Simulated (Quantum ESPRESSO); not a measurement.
Worked example: self-consistent single point of Y2Si5Ni3 (Ibam, 20 atoms in the cell) in Quantum ESPRESSO

Method: PBEsol, PSlibrary PAW (PBE) pseudopotentials (plane waves; Quantum ESPRESSO).

The input file:

```fortran
&control
    calculation = 'scf',
    outdir = './tmp/',
    pseudo_dir = './',
    tprnfor = .true.,
    tstress = .true.,
/
&system
    ibrav = 0,
    celldm(1) = 14.8808747685,
    nat = 20,
    ntyp = 3,
    ecutwfc = 50,
    ecutrho = 350,
    occupations = 'smearing',
    smearing = 'marzari-vanderbilt',
    degauss = 0.0147,
    input_dft = 'pbesol',
/
&electrons
    conv_thr = 1.0e-11,
/
ATOMIC_SPECIES
Y     88.9058  Y.pbe-spn-kjpaw_psl.1.0.0.UPF
Si    28.0850  Si.pbe-n-kjpaw_psl.1.0.0.UPF
Ni    58.6934  Ni.pbe-n-kjpaw_psl.1.0.0.UPF
ATOMIC_POSITIONS crystal
Y     0.3689200000    0.2631600000    0.6320800000
Y     0.6310800000    0.7368400000    0.3679200000
Y     0.1310800000    0.7631600000    0.8942400000
Y     0.8689200000    0.2368400000    0.1057600000
Si    0.7500000000    0.7500000000    0.0000000000
Si    0.2500000000    0.2500000000    0.0000000000
Si    0.0164800000    0.7500000000    0.2664800000
Si    0.9835200000    0.2500000000    0.7335200000
Si    0.4835200000    0.7500000000    0.7335200000
Si    0.5164800000    0.2500000000    0.2664800000
Si    0.6075100000    0.1524200000    0.7599300000
Si    0.3924900000    0.8475800000    0.2400700000
Si    0.8924900000    0.6524200000    0.5449100000
Si    0.1075100000    0.3475800000    0.4550900000
Ni    0.3658400000    0.6120100000    0.9778500000
Ni    0.6341600000    0.3879900000    0.0221500000
Ni    0.1341600000    0.1120100000    0.2461700000
Ni    0.8658400000    0.8879900000    0.7538300000
Ni    0.7500000000    0.2500000000    0.5000000000
Ni    0.2500000000    0.7500000000    0.5000000000
K_POINTS automatic
4 4 4  1 1 1
CELL_PARAMETERS alat
  -0.6087989158     0.7072862103     0.3593189347
   0.6087989158    -0.7072862103     0.3593189347
   0.6087989158     0.7072862103    -0.3593189347
```

Log, with long lists cut:

```
     file Y.pbe-spn-kjpaw_psl.1.0.0.UPF: wavefunction(s)  4S 4P renormalized
     file Si.pbe-n-kjpaw_psl.1.0.0.UPF: wavefunction(s)  3S 3P renormalized
     file Ni.pbe-n-kjpaw_psl.1.0.0.UPF: wavefunction(s)  4S 3D renormalized

     Message from routine setup:
     using ibrav=0 with symmetry is DISCOURAGED, use correct ibrav instead
     G-vector sticks info
     --------------------
     sticks:   dense  smooth     PW     G-vecs:    dense   smooth      PW
     Sum        4137    2363    661               225509    97427   14589

     bravais-lattice index     =            0
     lattice parameter (alat)  =      14.8809  a.u.
     unit-cell volume          =    2039.3630 (a.u.)^3
     number of atoms/cell      =           20
     number of atomic types    =            3
     number of electrons       =       144.00
     number of Kohn-Sham states=           86
     kinetic-energy cutoff     =      50.0000  Ry
     charge density cutoff     =     350.0000  Ry
     scf convergence threshold =      1.0E-11
     mixing beta               =       0.7000
     number of iterations used =            8  plain     mixing
     Exchange-correlation= PBESOL
                           (   1   4  10   8   0   0   0)

     crystal axes: (cart. coord. in units of alat)
               a(1) = (  -0.608799   0.707286   0.359319 )
               a(2) = (   0.608799  -0.707286   0.359319 )
               a(3) = (   0.608799   0.707286  -0.359319 )

     reciprocal axes: (cart. coord. in units 2 pi/alat)
               b(1) = (  0.000000  0.706927  1.391521 )
               b(2) = (  0.821289  0.000000  1.391521 )
               b(3) = (  0.821289  0.706927  0.000000 )

     ./Y.pbe-spn-kjpaw_psl.1.0.0.UPF
     Pseudo is Projector augmented-wave + core cor, Zval = 11.0
     Shape of augmentation charge: PSQ
     Using radial grid of 1223 points,  6 beta functions with:
     Q(r) pseudized with 0 coefficients

   [... lines left out ...]
        k(    5) = (   0.6159669   0.3534637   0.6957607), wk =   0.1250000
        k(    6) = (   0.0000000  -0.1767318   0.6957607), wk =   0.1250000
        k(    7) = (   0.2053223   0.0000000   0.6957607), wk =   0.1250000
        k(    8) = (   0.0000000   0.3534637  -0.3478804), wk =   0.1250000
        k(    9) = (  -0.6159669  -0.1767318  -0.3478804), wk =   0.2500000
        k(   10) = (  -0.4106446   0.0000000  -0.3478804), wk =   0.1250000
        k(   11) = (   0.0000000   0.1767318   0.0000000), wk =   0.0625000
        k(   12) = (   0.2053223   0.3534637   0.0000000), wk =   0.1250000
        k(   13) = (  -0.4106446  -0.1767318   0.0000000), wk =   0.1250000
        k(   14) = (  -0.2053223   0.0000000   0.0000000), wk =   0.0625000
        k(   15) = (   0.0000000   0.0000000   1.0436411), wk =   0.0625000
        k(   16) = (   0.0000000   0.5301955   0.0000000), wk =   0.0625000
        k(   17) = (  -0.6159669   0.0000000   0.0000000), wk =   0.0625000

     Dense  grid:   225509 G-vectors     FFT dimensions: (  90,  90,  90)

     Smooth grid:    97427 G-vectors     FFT dimensions: (  72,  72,  72)

     Initial potential from superposition of free atoms

     starting charge     143.9771, renormalised to     144.0000
     Self-consistent Calculation

     iteration #  1     ecut=    50.00 Ry     beta= 0.70
     Davidson diagonalization with overlap
     ethr =  1.00E-02,  avg # of iterations =  2.5

     total energy              =   -2669.70501206 Ry
     estimated scf accuracy    <       2.53243848 Ry

     iteration #  2     ecut=    50.00 Ry     beta= 0.70
     Davidson diagonalization with overlap
     ethr =  1.76E-03,  avg # of iterations = 10.1

     total energy              =   -2658.95755455 Ry
     estimated scf accuracy    <     171.03506630 Ry

     iteration #  3     ecut=    50.00 Ry     beta= 0.70
     Davidson diagonalization with overlap
     ethr =  1.76E-03,  avg # of iterations =  6.8

     total energy              =   -2671.47554123 Ry
     estimated scf accuracy    <       1.31845900 Ry

   [... 14 blocks of this kind left out ...]

     iteration # 18     ecut=    50.00 Ry     beta= 0.70
     Davidson diagonalization with overlap
     ethr =  2.06E-13,  avg # of iterations =  5.7

     total energy              =   -2671.62097429 Ry
     estimated scf accuracy    <          1.0E-10 Ry

     iteration # 19     ecut=    50.00 Ry     beta= 0.70
     Davidson diagonalization with overlap
     ethr =  1.00E-13,  avg # of iterations =  1.9
     End of self-consistent calculation

          k = 0.2053 0.1767 0.3479 ( 12184 PWs)   bands (ev):

   -29.9131 -29.9105 -29.9059 -29.9037 -10.1047 -10.1023 -10.0905 -10.0836
   -10.0758 -10.0691 -10.0541 -10.0344  -9.9869  -9.9719  -9.9422  -9.9372
     0.5336   1.3433   2.5073   2.7191   2.8739   3.8221   4.2213   4.8964
     5.1002   5.3469   6.6734   6.8701   7.1391   7.3352   7.5692   7.7693
     7.8821   7.9827   8.0496   8.4010   8.4282   8.5259   8.6938   8.7219
     8.8641   8.9169   9.0543   9.1960   9.2883   9.3463   9.3774   9.4297
     9.4600   9.5633   9.6895   9.7418   9.8192   9.8894   9.9005   9.9380
     9.9551  10.0644  10.0998  10.2014  10.2912  10.4033  10.4277  10.6109
    10.6640  10.9121  11.0503  11.1312  11.3538  11.4925  11.7266  12.4005
    12.4495  12.9254  13.1043  13.3957  13.6666  13.7242  13.9411  14.0229
    14.2951  14.5123  14.6463  14.8842  14.9331  15.1027

          k = 0.4106 0.3535 0.3479 ( 12166 PWs)   bands (ev):

   -29.9120 -29.9119 -29.9046 -29.9046 -10.1064 -10.1032 -10.0942 -10.0881
   -10.0761 -10.0681 -10.0311 -10.0299  -9.9953  -9.9925  -9.9341  -9.9340
     0.8424   1.0085   2.4965   2.6768   2.8538   3.8903   4.0778   4.8039
     5.2467   5.5294   6.5803   6.8034   7.2414   7.4276   7.5443   7.7947
     7.8653   7.9658   8.2711   8.2771   8.3656   8.4873   8.7337   8.7661
     8.9152   8.9852   9.0097   9.1348   9.3756   9.3997   9.4009   9.4112
     9.5162   9.5163   9.6971   9.7184   9.8005   9.8368   9.8939   9.9128
     9.9758  10.0293  10.0672  10.1156  10.2733  10.3315  10.5478  10.6395
    10.7477  10.8653  10.9329  11.2045  11.2221  11.4863  11.6317  12.4350
    12.6361  12.7962  12.8652  13.1985  13.6368  13.6997  13.8107  14.0177
    14.6227  14.7250  14.7417  14.8978  15.1835  15.2385

   [... 15 blocks of this kind left out ...]

     the Fermi energy is    12.3145 ev

!    total energy              =   -2671.62097429 Ry
     estimated scf accuracy    <          1.7E-12 Ry
     smearing contrib. (-TS)   =      -0.00049478 Ry
     internal energy E=F+TS    =   -2671.62047951 Ry

     The total energy is F=E-TS. E is the sum of the following terms:
   [... lines left out ...]
     atom    8 type  2   force =     0.00000000    0.00263571    0.00000000
     atom    9 type  2   force =     0.00000000    0.00263571    0.00000000
     atom   10 type  2   force =     0.00000000   -0.00263571    0.00000000
     atom   11 type  2   force =     0.00029938   -0.00349626    0.00000000
     atom   12 type  2   force =    -0.00029938    0.00349626    0.00000000
     atom   13 type  2   force =     0.00029938    0.00349626    0.00000000
     atom   14 type  2   force =    -0.00029938   -0.00349626   -0.00000000
     atom   15 type  3   force =    -0.00084231   -0.00006259   -0.00000000
     atom   16 type  3   force =     0.00084231    0.00006259    0.00000000
     atom   17 type  3   force =    -0.00084231    0.00006259    0.00000000
     atom   18 type  3   force =     0.00084231   -0.00006259    0.00000000
     atom   19 type  3   force =     0.00000000    0.00000000    0.00000000
     atom   20 type  3   force =     0.00000000    0.00000000    0.00000000

     Total force =     0.009052     Total SCF correction =     0.000003

          total   stress  (Ry/bohr**3)                   (kbar)     P=      -45.24
  -0.00032485   0.00000000   0.00000000          -47.79        0.00        0.00
   0.00000000  -0.00032595  -0.00000000            0.00      -47.95       -0.00
   0.00000000  -0.00000000  -0.00027191            0.00       -0.00      -40.00

   JOB DONE.
```

The run converged in 19 iterations.

The starting cell comes from a database of computed structures (which also holds hypothetical and non-ambient phases and stackings), without a prior relaxation at this level. Spin polarisation is off. With a pressure of about -5 GPa the cell is away from its equilibrium volume at this level.

Cost on one core of a shared machine: roughly 20 min.
